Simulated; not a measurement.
Cubic perovskite KMgF3 was calculated with LDA (plane waves, PAW).

Run with plane-wave cutoff 520 eV, 8×8×8 k mesh, Fermi–Dirac smearing 0.01 eV, scalar-relativistic PAW data made under PBE.

Computed at the level's own relaxed cell.

```
KMgF3
1.0
    3.90830     0.00000     0.00000
    0.00000     3.90830     0.00000
    0.00000     0.00000     3.90830
K Mg F
1 1 3
Direct
  0.00000   0.00000   0.00000
  0.50000   0.50000   0.50000
  0.50000   0.00000   0.50000
  0.00000   0.50000   0.50000
  0.50000   0.50000   0.00000
```

Q: List the 18 lowest band energies at Γ above −25 eV (eV, relative to the valence band maximum), grouping those that round alike.

A: At Γ: -19.90, -19.13 (×2), -8.81 (×3), -2.58 (×3), -0.70 (×3), -0.32 (×3), 7.44, 9.88 (×2).

Note: the relaxation could not lower the start's symmetry, so the cell can be a saddle point above a distorted one.
